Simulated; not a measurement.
Cubic perovskite SrHfO3 (cubic high-temperature phase) was calculated with PBE-D3(BJ) (PAW).

Settings: plane-wave cutoff 520 eV, 8×8×8 k mesh, Fermi–Dirac smearing 0.01 eV, scalar-relativistic PAW data made under PBE.

Computed at the level's own relaxed cell.

What does this level give for the equilibrium lattice constant a?


- equilibrium lattice constant a = 4.129 Å

Note: the relaxation could not lower the start's symmetry, so the cell can be a saddle point above a distorted one.

Spin–orbit coupling is not included.

The computed numbers hold no vibrational or temperature effects.

It cost around 18 core-seconds (rough) of CPU time.

The program is a code for electronic structure.
